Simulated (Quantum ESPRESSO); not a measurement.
## A self-consistent single point of CsSnI₃ (yellow non-perovskite phase, Pnma, 20 atoms in the cell) with Quantum ESPRESSO

Level of theory: PBE, GBRV 1.5 ultrasoft (PBE) pseudopotentials (plane waves; Quantum ESPRESSO).

Input as run:

```fortran
&control
  calculation = 'scf'
  prefix = 'cssni3'
  outdir = './out'
  pseudo_dir = './'
  tprnfor = .true.
  tstress = .true.
/
&system
  ibrav = 0
  nat = 20
  ntyp = 3
  ecutwfc = 40
  ecutrho = 200
  occupations = 'fixed'
  nbnd = 96
/
&electrons
  conv_thr = 1e-10
  mixing_beta = 0.5
/
ATOMIC_SPECIES
Cs   132.9055  cs_pbe_v1.uspp.F.UPF
Sn   118.7100  sn_pbe_v1.4.uspp.F.UPF
I    126.9045  i_pbe_v1.uspp.F.UPF
ATOMIC_POSITIONS angstrom
Cs    6.1287224660    1.1837355000    3.0216636846
Cs    4.3629705340    3.5512065000   14.7632903154
Cs    9.6088170341    3.5512065000   11.9141406846
Cs    0.8828759659    1.1837355000    5.8708133154
Sn    8.8272908225    1.1837355000   16.6840653474
Sn    1.6644021775    3.5512065000    1.1008886526
Sn    6.9102486775    3.5512065000    7.7915883474
Sn    3.5814443225    1.1837355000    9.9933656526
I     5.5275484570    3.5512065000   10.9484176824
I     4.9641445429    1.1837355000    6.8365363176
I    10.2099910429    1.1837355000    2.0559406824
I     0.2817019571    3.5512065000   15.7290133176
I     8.3305091589    3.5512065000    5.1818241974
I     2.1611838411    1.1837355000   12.6031298026
I     7.4070303411    1.1837355000   14.0743011974
I     3.0846626589    3.5512065000    3.7106528026
I     6.9886216242    3.5512065000   17.7605886130
I     3.5030713758    1.1837355000    0.0243653870
I     8.7489178758    1.1837355000    8.8681116130
I     1.7427751242    3.5512065000    8.9168423870
K_POINTS automatic
2 3 1  0 0 0
CELL_PARAMETERS angstrom
  10.4916930000     0.0000000000     0.0000000000
   0.0000000000     4.7349420000     0.0000000000
   0.0000000000     0.0000000000    17.7849540000
```

Output, abridged:

```
     Message from routine setup:
     using ibrav=0 with symmetry is DISCOURAGED, use correct ibrav instead
     G-vector sticks info
     --------------------
     sticks:   dense  smooth     PW     G-vecs:    dense   smooth      PW
     Sum        2825    2251    615               284683   203665   29025

     bravais-lattice index     =            0
     lattice parameter (alat)  =      19.8264  a.u.
     unit-cell volume          =    5962.2418 (a.u.)^3
     number of atoms/cell      =           20
     number of atomic types    =            3
     number of electrons       =       176.00
     number of Kohn-Sham states=           96
     kinetic-energy cutoff     =      40.0000  Ry
     charge density cutoff     =     200.0000  Ry
     scf convergence threshold =      1.0E-10
     mixing beta               =       0.5000
     number of iterations used =            8  plain     mixing
     Exchange-correlation= SLA  PW   PBE  PBE
                           (   1   4   3   4   0   0   0)

     crystal axes: (cart. coord. in units of alat)
               a(1) = (   1.000000   0.000000   0.000000 )
               a(2) = (   0.000000   0.451304   0.000000 )
               a(3) = (   0.000000   0.000000   1.695146 )

     reciprocal axes: (cart. coord. in units 2 pi/alat)
               b(1) = (  1.000000  0.000000  0.000000 )
               b(2) = (  0.000000  2.215802  0.000000 )
               b(3) = (  0.000000  0.000000  0.589920 )

     ./cs_pbe_v1.uspp.F.UPF
     Pseudo is Ultrasoft + core correction, Zval =  9.0
     Using radial grid of  905 points,  6 beta functions with:
     Q(r) pseudized with  6 coefficients,  rinner =    1.500   1.500   1.500
                                                       1.500   1.500

     ./sn_pbe_v1.4.uspp.F.UPF
     Pseudo is Ultrasoft + core correction, Zval = 14.0
     Using radial grid of  891 points,  6 beta functions with:
   [... lines left out ...]
        13        I      tau(  13) = (   0.7940100   0.3384779   0.4938978  )
        14        I      tau(  14) = (   0.2059900   0.1128260   1.2012484  )
        15        I      tau(  15) = (   0.7059900   0.1128260   1.3414709  )
        16        I      tau(  16) = (   0.2940100   0.3384779   0.3536753  )
        17        I      tau(  17) = (   0.6661100   0.3384779   1.6928239  )
        18        I      tau(  18) = (   0.3338900   0.1128260   0.0023224  )
        19        I      tau(  19) = (   0.8338900   0.1128260   0.8452508  )
        20        I      tau(  20) = (   0.1661100   0.3384779   0.8498955  )

     number of k points=     4
                       cart. coord. in units 2pi/alat
        k(    1) = (   0.0000000   0.0000000   0.0000000), wk =   0.3333333
        k(    2) = (   0.0000000   0.7386006   0.0000000), wk =   0.6666667
        k(    3) = (  -0.5000000   0.0000000   0.0000000), wk =   0.3333333
        k(    4) = (  -0.5000000   0.7386006   0.0000000), wk =   0.6666667

     Dense  grid:   284683 G-vectors     FFT dimensions: (  90,  48, 160)

     Smooth grid:   203665 G-vectors     FFT dimensions: (  80,  40, 144)

     Initial potential from superposition of free atoms

     starting charge     171.8410, renormalised to     176.0000
     Self-consistent Calculation

     iteration #  1     ecut=    40.00 Ry     beta= 0.50
     Davidson diagonalization with overlap
     ethr =  1.00E-02,  avg # of iterations =  2.0

     Threshold (ethr) on eigenvalues was too large:
     Diagonalizing with lowered threshold

     Davidson diagonalization with overlap
     ethr =  7.26E-04,  avg # of iterations =  2.0

     total energy              =   -1678.02040401 Ry
     estimated scf accuracy    <       1.43088112 Ry

     iteration #  2     ecut=    40.00 Ry     beta= 0.50
     Davidson diagonalization with overlap
     ethr =  8.13E-04,  avg # of iterations =  3.0

     total energy              =   -1678.33734979 Ry
     estimated scf accuracy    <       0.40572974 Ry

     iteration #  3     ecut=    40.00 Ry     beta= 0.50
     Davidson diagonalization with overlap
     ethr =  2.31E-04,  avg # of iterations =  2.0

     total energy              =   -1678.43294037 Ry
     estimated scf accuracy    <       0.03452293 Ry

   [... 9 blocks of this kind left out ...]

     iteration # 13     ecut=    40.00 Ry     beta= 0.50
     Davidson diagonalization with overlap
     ethr =  2.56E-13,  avg # of iterations =  3.8

     total energy              =   -1678.43931662 Ry
     estimated scf accuracy    <          4.3E-10 Ry

     iteration # 14     ecut=    40.00 Ry     beta= 0.50
     Davidson diagonalization with overlap
     ethr =  2.46E-13,  avg # of iterations =  2.0
     End of self-consistent calculation

          k = 0.0000 0.0000 0.0000 ( 25383 PWs)   bands (ev):

   -17.1696 -17.1696 -17.1693 -17.1693 -17.1681 -17.1681 -17.1677 -17.1677
   -17.1572 -17.1572 -17.1571 -17.1571 -17.1561 -17.1561 -17.1551 -17.1551
   -17.1440 -17.1440 -17.1423 -17.1423 -17.1111 -17.1107 -17.1096 -17.1092
    -8.3783  -8.3440  -8.1766  -8.0984  -7.9749  -7.9669  -7.9559  -7.9238
    -7.8391  -7.7953  -7.7761  -7.7079  -3.9757  -3.9747  -3.9685  -3.9551
    -3.9443  -3.9072  -3.8801  -3.8792  -3.8773  -3.8732  -3.8677  -3.8653
    -2.3282  -2.3109  -2.2860  -2.1867   0.5192   0.7560   1.1572   1.3752
     1.3923   1.4616   1.5369   1.5503   1.6700   1.7536   1.7605   1.7655
     1.8324   2.0397   2.1411   2.2264   2.2986   2.3311   2.3485   2.3530
     2.3669   2.3864   2.4925   2.5911   2.6033   2.6962   2.7013   2.7377
     2.7798   2.7928   2.8534   2.9256   2.9310   3.0972   3.2951   3.6444
     5.9478   6.0104   6.0204   6.0247   6.8229   6.8650   6.9020   6.9787

          k = 0.0000 0.7386 0.0000 ( 25516 PWs)   bands (ev):

   -17.1718 -17.1718 -17.1716 -17.1716 -17.1686 -17.1686 -17.1685 -17.1685
   -17.1566 -17.1566 -17.1562 -17.1562 -17.1532 -17.1532 -17.1523 -17.1523
   -17.1443 -17.1443 -17.1434 -17.1434 -17.0995 -17.0993 -17.0984 -17.0982
    -8.1551  -8.1289  -8.0226  -7.9769  -7.8811  -7.8742  -7.8503  -7.8334
    -7.8197  -7.8058  -7.8013  -7.7799  -4.1061  -4.1023  -4.0403  -4.0355
    -3.9543  -3.9491  -3.9461  -3.9452  -3.9302  -3.9197  -3.9134  -3.9133
    -2.6296  -2.5988  -2.5267  -2.5104   0.6142   0.6596   0.7025   0.7094
     0.8939   0.9529   1.1025   1.1602   1.1613   1.2704   1.4632   1.5381
     1.7009   1.8710   1.9932   2.0475   2.0973   2.1579   2.2094   2.2632
     2.2782   2.3399   2.3689   2.3997   2.4225   2.4311   2.5169   2.5555
     2.6229   2.7331   2.7420   2.8280   3.1793   3.4585   3.5462   3.7661
     6.6714   6.7187   6.8986   6.9005   7.0050   7.1608   7.1703   7.1735

   [... 2 blocks of this kind left out ...]

     highest occupied, lowest unoccupied level (ev):     3.7661    5.8260

!    total energy              =   -1678.43931662 Ry
   [... lines left out ...]
     atom    8 type  2   force =     0.00395610   -0.00000000   -0.00508360
     atom    9 type  3   force =     0.00370302    0.00000000    0.00159548
     atom   10 type  3   force =    -0.00370302    0.00000000   -0.00159548
     atom   11 type  3   force =    -0.00370302   -0.00000000    0.00159548
     atom   12 type  3   force =     0.00370302    0.00000000   -0.00159548
     atom   13 type  3   force =     0.00368408   -0.00000000   -0.00630041
     atom   14 type  3   force =    -0.00368408    0.00000000    0.00630041
     atom   15 type  3   force =    -0.00368408    0.00000000   -0.00630041
     atom   16 type  3   force =     0.00368408    0.00000000    0.00630041
     atom   17 type  3   force =    -0.00406167    0.00000000    0.00262627
     atom   18 type  3   force =     0.00406167   -0.00000000   -0.00262627
     atom   19 type  3   force =     0.00406167    0.00000000    0.00262627
     atom   20 type  3   force =    -0.00406167    0.00000000   -0.00262627

     Total force =     0.023188     Total SCF correction =     0.000013

          total   stress  (Ry/bohr**3)                   (kbar)     P=       10.40
   0.00007157   0.00000000   0.00000000           10.53        0.00        0.00
   0.00000000   0.00006947   0.00000000            0.00       10.22        0.00
   0.00000000   0.00000000   0.00007104            0.00        0.00       10.45

   JOB DONE.
```

The run converged in 14 iterations.

The starting cell comes from a database of computed structures (which also holds hypothetical and non-ambient phases and stackings), without a prior relaxation at this level. Its lattice was rescaled by a random factor within 2.5 % of one. Spin-orbit coupling is off.

Cost on one core of a shared machine: roughly 10 min.
